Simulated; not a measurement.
Unnamed-code run on VCu3Se4 (P-43m, 8 atoms in the cell): self-consistent single point.

Level of theory: PBE0, default PAW files made with PBE (plane waves; the unnamed code).

```
CELL_PARAMETERS angstrom
      5.52890     0.00000     0.00000
      0.00000     5.52890     0.00000
      0.00000     0.00000     5.52890
ATOMIC_POSITIONS crystal
  V  0.00000 0.00000 0.00000
  Cu 0.00000 0.50000 0.00000
  Cu 0.50000 0.00000 0.00000
  Cu 0.00000 0.00000 0.50000
  Se 0.24334 0.24334 0.24334
  Se 0.24334 0.75666 0.75666
  Se 0.75666 0.75666 0.24334
  Se 0.75666 0.24334 0.75666
```

Reference input (self-consistent single point, DFT, HSE06, plane waves, default PAW files made with PBE): basis.ecutwfc = 420 eV; kpoints.mp_grid.grid = 3 3 3; hamiltonian.xc = hse06; hamiltonian.pseudopotentials = {kind: paw} (the program's default PAW files); scf.occupations.method = fixed. This run's input differs from it in these lines:

Unnamed-code input:
```diff
@@ -21,3 +21,3 @@
 hamiltonian:
-  xc: hse06
+  xc: pbe0
   pseudopotentials:
```

Log, with long lists cut:

```
   [... inner SCF lines left out ...]
SCF 1 stopped early in 6 iterations: F = -44668.072664 eV  dr2 = 7.73e-6
Functional: x = 0.75 pbe(κ = 0.804, μ = 0.2195149727645171) + 0.25 exact, c = pbe(β = 0.06672455060314922)
Exchange kernel: α = 0.2500, full range, Wigner–Seitz truncation, v(0) = 9428.9259 eV·Å³, q-mesh 3×3×3, nearest image of the exchange supercell L = 16.59 Å, …
SCF 2 stopped early in 10 iterations: F = -44670.421163 eV  dr2 = 3.58e-5
hybrid outer 1: dexx = +9.819e-2 eV, tail = 8.79e-4 eV
   [... lines left out ...]
hybrid outer 2: dexx = +2.317e-5 eV, tail = 3.85e-7 eV, Δε = 6.20e-3 eV (about 2.46e-4 eV left of the loop's levels), ΔF = 8.73e-3 eV/Å (tail 1.78e-3)
Exchange kernel: α = 0.2500, full range, Wigner–Seitz truncation, v(0) = 9428.9259 eV·Å³, q-mesh 3×3×3, nearest image of the exchange supercell L = 16.59 Å, …
SCF 4 converged in 3 iterations: F = -44670.421483 eV  dr2 = 3.61e-9
hybrid outer 3: dexx = +1.231e-8 eV, tail = 9.77e-9 eV, Δε = 3.03e-4 eV (about 7.67e-5 eV left of the loop's levels), ΔF = 1.98e-5 eV/Å (tail 2.68e-4)
hybrid SCF converged: 3 outer / 20 inner (+6 warm-up), last move |dexx| = 1.23e-8 eV, tail = 9.77e-9 eV
Stability not checked (fock_operator)
Free energy (F): -44670.421483 eV
Frozen-core exchange: fock
Internal energy: -44670.421483 eV  (E = F + TS)
E sigma→0 (E₀):  -44670.421483 eV
Fermi energy:    7.369296 eV
--- Forces (eV/Å), atoms counted from 1 ---
  atom   1  V     -0.00000000    -0.00000000     0.00000000
  atom   2  Cu     0.00000000    -0.00000000     0.00000000
  atom   3  Cu     0.00000000    -0.00000000    -0.00000000
  atom   4  Cu     0.00000000     0.00000000     0.00000000
   [... lines left out ...]
  atom   8  Se     0.04691758    -0.04691758     0.04691758
--- Stress (GPa, compression-positive) ---
        2.427377       0.000000       0.000000
       -0.000000       2.427377      -0.000000
       -0.000000      -0.000000       2.427377
  P = ⅓ Tr σ = 2.4274 GPa (24.274 kbar)
  The stress holds the Pulay correction. Without it, at fixed plane waves, as pw.x and ABINIT print it: P = 2.3234 GPa
```

The run converged, with 26 iterations in all over 4 SCF loops. Against the reference run the pressure goes from 2.56 to 2.43 GPa, the largest force goes from 0.068 to 0.081 eV/Å and the gap on the mesh goes from 2.301 to 3.019 eV.

The starting cell comes from a database of computed structures (which also holds hypothetical and non-ambient phases and stackings), without a prior relaxation at this level. Its lattice was rescaled by a random factor within 2.5 % of one. The unnamed code's pressure includes its estimate of the finite-basis (Pulay) stress.

Cost on one core of a shared machine: roughly 2 min.
